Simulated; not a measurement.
GaN with two functionals, 3 layers

Consider GaN in the wurtzite structure (space group P6_3mc, No. 186; a = 3.2184 Å, c = 5.2432 Å). Axes: x lies along a and z along c of the hexagonal cell.

(Cell as relaxed with PBE.)

Levels (PAW): PBE (420 eV, no spin-orbit coupling); r2SCAN (500 eV, no spin-orbit coupling).

Each level relaxes its own structure.

```csv
base,PBE,r2SCAN
volume per atom,11.76 Å³,11.37 Å³
lattice parameter a,3.218 Å,3.183 Å
band gap,1.71 eV,2.35 eV
```

It is then changed as follows: a free-standing slab of 3 layers (12 atoms, 4 a layer) is cut normal to the y axis, with 15 Å of vacuum and the in-plane cell held at bulk.

```tsv
quantity	PBE	r2SCAN
excess energy per area of both faces (slab less bulk energy over the cell's area: twice a surface energy)	3.06 J/m²	3.67 J/m²
gap character	indirect, k = (0.100, 0, 0) in the run's primitive reciprocal basis → Γ	direct at Γ
shift of the gap caused by the change	-0.22 eV	-0.36 eV
band gap	1.49 eV	1.99 eV
```

PBE's excess energy per area of both faces lies 0.61 J/m² below r2SCAN's; they disagree on the gap character; PBE's shift of the gap caused by the change lies 0.14 eV above r2SCAN's; PBE's band gap lies 0.50 eV below r2SCAN's. Neither level is exact; r2SCAN is the comparison here, not a measurement.

Slab and bulk use different k-meshes, which limits the precision of the excess energy. No phonon test of stability was made. k-point labels follow each cell's own Brillouin zone.
